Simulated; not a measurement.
Defect: Hf-vacancy pair (Hf on one host Cu site, one Cu site vacant) in fcc Cu, neutral cell. Method: PBE, PAW (plane waves to 420 eV).

The input:

Input:
```yaml
crystal:
  lattice:
    - [7.26, 0.0, 0.0]
    - [0.0, 7.26, 0.0]
    - [0.0, 0.0, 7.26]
  atoms:
    - { symbol: Hf, position: [0.0007865, 0.0254935, 0.0312274] }
    - { symbol: Cu, position: [0.0009845, 0.0004734, 0.4916382] }
    - { symbol: Cu, position: [0.0072633, 0.4939217, 0.0008021] }
    - { symbol: Cu, position: [-0.0061255, 0.494849, 0.4995447] }
    - { symbol: Cu, position: [0.5008247, -0.0027853, -0.002688] }
    - { symbol: Cu, position: [0.4999424, -0.0009105, 0.5101483] }
    - { symbol: Cu, position: [0.5004188, 0.5086902, 0.0010967] }
    - { symbol: Cu, position: [0.4994878, 0.5001573, 0.5006685] }
    - { symbol: Cu, position: [0.0001773, 0.2566568, 0.744387] }
    - { symbol: Cu, position: [0.0001555, 0.7428272, 0.2572526] }
    - { symbol: Cu, position: [-0.000041, 0.751068, 0.7531577] }
    - { symbol: Cu, position: [0.5001397, 0.2542458, 0.2564996] }
    - { symbol: Cu, position: [0.5006263, 0.2528958, 0.74366] }
    - { symbol: Cu, position: [0.5007474, 0.7433673, 0.2541706] }
    - { symbol: Cu, position: [0.5001856, 0.7497661, 0.7510285] }
    - { symbol: Cu, position: [0.2673447, 0.00444, 0.2715463] }
    - { symbol: Cu, position: [0.2485662, 0.0013317, 0.7465605] }
    - { symbol: Cu, position: [0.2400139, 0.497069, 0.2546396] }
    - { symbol: Cu, position: [0.2493785, 0.5018599, 0.7500421] }
    - { symbol: Cu, position: [0.73574, -0.0095117, 0.2579449] }
    - { symbol: Cu, position: [0.7520992, 0.0014408, 0.7463134] }
    - { symbol: Cu, position: [0.7507132, 0.4993661, 0.2507755] }
    - { symbol: Cu, position: [0.7511147, 0.501927, 0.7496485] }
    - { symbol: Cu, position: [0.2572074, 0.2594741, 0.0015257] }
    - { symbol: Cu, position: [0.2518148, 0.2473355, 0.5080771] }
    - { symbol: Cu, position: [0.2494646, 0.7460672, 0.0021592] }
    - { symbol: Cu, position: [0.2486002, 0.7480302, 0.5030054] }
    - { symbol: Cu, position: [0.7278736, 0.2575133, -0.0076065] }
    - { symbol: Cu, position: [0.7470189, 0.2549371, 0.5013818] }
    - { symbol: Cu, position: [0.7514528, 0.7460909, 0.0023994] }
    - { symbol: Cu, position: [0.7517898, 0.7481208, 0.5036007] }
  symmetry: { detect: false }
basis:
  ecutwfc: 420
  ecutrho_ratio: 4
  xc_grid: 2
kpoints:
  mp_grid: { grid: [2, 2, 2], shift: [0.5, 0.5, 0.5] }
hamiltonian:
  xc: pbe
  dispersion: none
  pseudopotentials: { kind: paw }
scf:
  occupations: { method: fermi_dirac, width: 0.1 }
  n_extra_bands: 43
  lower_state_search: "off"
relax:
  f_tol: 0.025
  max_steps: 70
  adjacent_minimum: "off"
  escape_saddle: false
output:
  forces: true
```

What the program printed (shortened: later set-up and iteration lines, positions, band rows cut):

```
Relaxation: its limit of steps is 70 (relax.max_steps)
WARN dft: RAYON_NUM_THREADS=4 ignored (pool sized by the plan → 4); use --threads N
Pseudopotentials: kind: paw
Pseudopotential: Hf, paw, valence charge 26
Pseudopotential: Cu, paw, valence charge 19
Functional definition: PBE
Crystal: 31 atoms, lattice volume = 382.657 Å³
Basis set: ecut = 420 eV, 7497 PW (Γ), exchange–correlation on 100×100×100 points (8 copies of the dense FFT grid, shifted against one another)
Bands: 341, of which v1, the nominal top of the filled ones, is band 298 counted from 1 (297 counted from 0)
Symmetry: 1 space group operations
k-points: 4 of 8 (time reversal used)
Initial density: superposition of atomic densities (neutral atoms: chi_scale 0, normalization atom), corrected by the library's trained network
Initial wavefunctions: pseudopotential atomic-orbital guess
Eigensolver: davidson
Functional: x = pbe(κ = 0.804, μ = 0.2195149727645171), c = pbe(β = 0.06672455060314922)
SCF iter   1: F=—  HF=-214474.818516 eV  |F-HF|=—  |Δ(HF+E_count)|=         —  Δρ=5.02e-3  dr2=1.40e-1  ethr=1.77e-3  ⟨swp⟩=4.0  Hψ=3862  notcnv=0  defer=63
all-band conjugate gradients solve this SCF's bands
preconditioner: auto → LDOS
SCF iter   2: F=—  HF=-214474.832971 eV  |F-HF|=—  |Δ(HF+E_count)|=   1.45e-2  Δρ=7.69e-3  dr2=1.27e-1  ethr=2.35e-5  ⟨swp⟩=2.0  Hψ=2717  notcnv=0  defer=90
SCF iter   3: F=—  HF=-214474.829969 eV  |F-HF|=—  |Δ(HF+E_count)|=   3.00e-3  Δρ=7.00e-3  dr2=1.11e-1  ethr=2.14e-5  ⟨swp⟩=2.0  Hψ=2468  notcnv=0  defer=90
SCF iter   4: F=—  HF=-214474.815629 eV  |F-HF|=—  |Δ(HF+E_count)|=   1.43e-2  Δρ=4.59e-3  dr2=4.93e-2  ethr=1.86e-5  ⟨swp⟩=1.0  Hψ=1274  notcnv=0  defer=90
SCF iter   5: F=—  HF=-214474.805885 eV  |F-HF|=—  |Δ(HF+E_count)|=   9.74e-3  Δρ=1.01e-3  dr2=2.74e-3  ethr=8.28e-6  ⟨swp⟩=2.0  Hψ=1877  notcnv=0  defer=90
SCF iter   6: F=—  HF=-214474.804157 eV  |F-HF|=—  |Δ(HF+E_count)|=   1.73e-3  Δρ=1.94e-4  dr2=1.23e-4  ethr=4.59e-7  ⟨swp⟩=2.0  Hψ=1904  notcnv=0  defer=90
SCF iter   7: F=—  HF=-214474.804145 eV  |F-HF|=—  |Δ(HF+E_count)|=   1.25e-5  Δρ=8.06e-5  dr2=2.59e-5  ethr=2.07e-8  ⟨swp⟩=2.0  Hψ=2008  notcnv=0  defer=90
SCF iter   8: F=-214474.804139 eV  HF=-214474.804143 eV  |F-HF|=4.13e-6  |Δ(HF+E_count)|=   1.87e-6  Δρ=3.32e-5  dr2=5.03e-6  ethr=2.62e-9  ⟨swp⟩=4.0  Hψ=3821  notcnv=0
SCF 1 converged in 8 iterations: F = -214474.804139 eV  dr2 = 5.03e-6
relax step   1: F+E_penalty+E_count = -214474.80413872 eV  Δ(F+E_penalty+E_count) = +0.000e0 eV  max|allowed force component| = 6.498e-1 eV/Å  Δτ_max = 0.0000 Å  (8 SCF iters, dr2 threshold 1.56e-5 eV, accepted)
density extrapolation: transplant  |δρ|_rms = 7.686e-2 e/Å³  SAD shift = 2.200e-1 e/Å³
SCF 2 converged in 7 iterations: F = -214474.909112 eV  dr2 = 1.67e-5
relax step   2: F+E_penalty+E_count = -214474.90911226 eV  Δ(F+E_penalty+E_count) = -1.050e-1 eV  max|allowed force component| = 3.558e-1 eV/Å  Δτ_max = 0.0439 Å  (7 SCF iters, dr2 threshold 2.64e-5 eV, accepted)
density extrapolation: transplant  |δρ|_rms = 7.683e-2 e/Å³  SAD shift = 4.503e-1 e/Å³
SCF 3 converged in 9 iterations: F = -214474.979479 eV  dr2 = 1.17e-6
relax step   3: F+E_penalty+E_count = -214474.97947907 eV  Δ(F+E_penalty+E_count) = -7.037e-2 eV  max|allowed force component| = 1.830e-2 eV/Å  Δτ_max = 0.0704 Å  (9 SCF iters, dr2 threshold 7.91e-6 eV, accepted)
SCF 4 converged in 5 iterations: F = -214474.979480 eV  dr2 = 5.77e-9
relax step   4: F+E_penalty+E_count = -214474.97948016 eV  Δ(F+E_penalty+E_count) = -1.095e-6 eV  max|allowed force component| = 1.847e-2 eV/Å  Δτ_max = 0.0000 Å  (5 SCF iters, accepted)
SCF converged after 5 iterations
Stability not checked (too_few_readings)
Free energy (F): -214474.979480 eV
Harris-Foulkes:  -214474.979480 eV  (|F-HF|=5.94e-9)
Internal energy: -214474.343292 eV  (E = F + TS)
E sigma→0 (E₀):  -214474.661386 eV
Entropy (-TS):   -0.636188 eV (-20.522 meV/atom)
Fermi energy:    16.611034 eV
--- Per-component energies (eV) ---
  E_band       = -10926.121404
  E_kinetic    = 9424.231040
  E_local      = -129409.098598  (includes V_loc(G=0)·N_el)
  E_nonlocal   = 10441.649610
  E_hartree    = 57235.192815
  E_xc         = -2988.044640
  E_vxc        = -3734.903503  (∫ρ·V_xc dr)
  E_paw        = -56806.099153  (= ΣΔE_a)
  E_vpaw       = -12118.415988  (= ΣTr[D̂ρ^β])
  E_aug_tail   = 0.007978  (compensation charges beyond the density's cutoff)
  E_ewald      = -102372.182343
  E_smearing   = -0.636188  (= −TS)
  E_closure    = -0.000000  (closes the sum)
  Σ components = -214474.979480   (vs F -214474.979480, Δ=0.00e0)
  [band-id]    e_kinetic+e_local+e_nonlocal+2·e_hartree+e_vxc+e_vpaw+e_augmentation_tail = -10926.143832   (vs E_band -10926.121404, Δ=-2.24e-2)
--- Forces (eV/Å), atoms counted from 1 ---
  atom   1  Hf    -0.00262014    -0.01752201    -0.01846521
  atom   2  Cu    -0.00293202    -0.00604417    -0.00535840
  atom   3  Cu    -0.00267941    -0.00536965    -0.00345247
  atom   4  Cu    -0.00562339    -0.00536407     0.00089297
  atom   5  Cu     0.00003921    -0.00558039    -0.00549027
  atom   6  Cu    -0.00203517    -0.00725166    -0.00116587
  atom   7  Cu    -0.00305983    -0.00024583    -0.00343577
  atom   8  Cu    -0.00399593     0.00037804    -0.00121863
  atom   9  Cu     0.00252185    -0.00481439    -0.00781731
  atom  10  Cu    -0.00057001    -0.00675124    -0.00919000
  atom  11  Cu     0.00671450    -0.00492077    -0.00176102
  atom  12  Cu     0.00620924     0.00544126     0.01093079
  atom  13  Cu     0.00269115     0.00364157    -0.00135965
  atom  14  Cu    -0.00106993     0.00080356    -0.00020075
  atom  15  Cu     0.00527882    -0.00181329    -0.00455221
  atom  16  Cu    -0.00671076    -0.00150735     0.00103725
  atom  17  Cu     0.00027958    -0.00153588    -0.00094359
  atom  18  Cu     0.00081447     0.00534766     0.00523979
  atom  19  Cu     0.00184972     0.00811994    -0.00376776
  atom  20  Cu     0.00917883     0.00560228     0.00521933
  atom  21  Cu    -0.00036224     0.00150720     0.00081224
  atom  22  Cu     0.00398953     0.00498026     0.00085450
  atom  23  Cu    -0.00433480     0.00976470     0.00658807
  atom  24  Cu    -0.00687146     0.00015843    -0.00401151
  atom  25  Cu    -0.00535571     0.00847859     0.00348558
  atom  26  Cu    -0.00285556     0.00026727     0.00210257
  atom  27  Cu    -0.00030902     0.00497623     0.01275018
  atom  28  Cu     0.01106259     0.00218184     0.00066508
  atom  29  Cu     0.00306666     0.00332763     0.00883990
  atom  30  Cu    -0.00076212     0.00459659    -0.00117409
  atom  31  Cu    -0.00155428    -0.00085011     0.01394677
  max |Σ_I F_I| component: 5.64e-6 eV/Å
--- Band table ---
  band table: none
--- Relaxed structure (4 steps of the walk, 4 accepted, 0 SCFs on fresh bases) ---
  F+E_penalty+E_count = -214474.97948016 eV   max|allowed force component| = 1.847e-2 eV/Å
```
